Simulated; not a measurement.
Abridged output:

```
Pseudopotential: Ga, paw, valence charge 13
Pseudopotential: F, paw, valence charge 7
Crystal: 5 atoms, lattice volume = 77.147 Å³
Basis set: ecut = 420 eV, 1503 PW (Γ), exchange–correlation on 60×60×60 points (8 copies of the dense FFT grid, shifted against one another)
Bands: 29, of which v1, the nominal top of the filled ones, is band 24 counted from 1 (23 counted from 0)
Symmetry: 12 space group operations
k-points: 146 of 1331
Functional: x = pbe(κ = 0.804, μ = 0.2195149727645171), c = pbe(β = 0.06672455060314922)
SCF iter   1: F=—  HF=-9998.610570 eV  |F-HF|=—  |Δ(HF+E_count)|=         —  Δρ=1.79e-1  dr2=2.11e1  ethr=3.10e-3  ⟨swp⟩=6.0  Hψ=16982  notcnv=0
SCF iter   2: F=—  HF=-9993.999592 eV  |F-HF|=—  |Δ(HF+E_count)|=    4.61e0  Δρ=1.29e-1  dr2=5.50e0  ethr=3.10e-3  ⟨swp⟩=4.0  Hψ=13696  notcnv=0  defer=152
SCF 1 converged in 10 iterations: F = -9992.081902 eV  dr2 = 6.12e-11
SCF converged after 10 iterations
Free energy (F): -9992.081902 eV
Internal energy: -9992.072823 eV  (E = F + TS)
E sigma→0 (E₀):  -9992.077363 eV
Entropy (-TS):   -0.009078 eV (-1.816 meV/atom)
Fermi energy:    5.655782 eV
--- Forces (eV/Å), atoms counted from 1 ---
  atom   1  Ga    -0.00000000     0.00000000    -0.00006039
  atom   2  Ga     0.00000000    -0.00000000     0.00006039
  atom   3  F     -0.00000000     0.00000000     0.00000000
  atom   4  F      0.00000000     0.00000000    -0.00000000
  atom   5  F     -0.00000000     0.00000000    -0.00000000
--- Stress (GPa, compression-positive) ---
       -0.003601      -0.000000       0.000000
       -0.000000      -0.003601       0.000000
        0.000000       0.000000      -0.007223
  P = ⅓ Tr σ = -0.0048 GPa (-0.048 kbar)
```

Task: What was computed, and what are the main results?

Result: Ga2F3, 5 atoms in the cell, with PBE, spin-orbit coupling left out, earlier PAW set. The last SCF converged to F = -9992.081902 eV, or -1998.4164 eV per atom, at a pressure of 0.00 GPa. The total energy compares only with runs of the same code, potentials and settings.

No phonon test of stability was made. All final runs are without spin polarisation. An odd electron count without spin: Ga2F3. The cell was made from Ga2O3 by this change: O → F; the result is a hypothetical phase, not in the database extracts checked. Ga2F3 (to R-3m) changed shape or symmetry markedly on relaxing and may have left the parent's structure type.
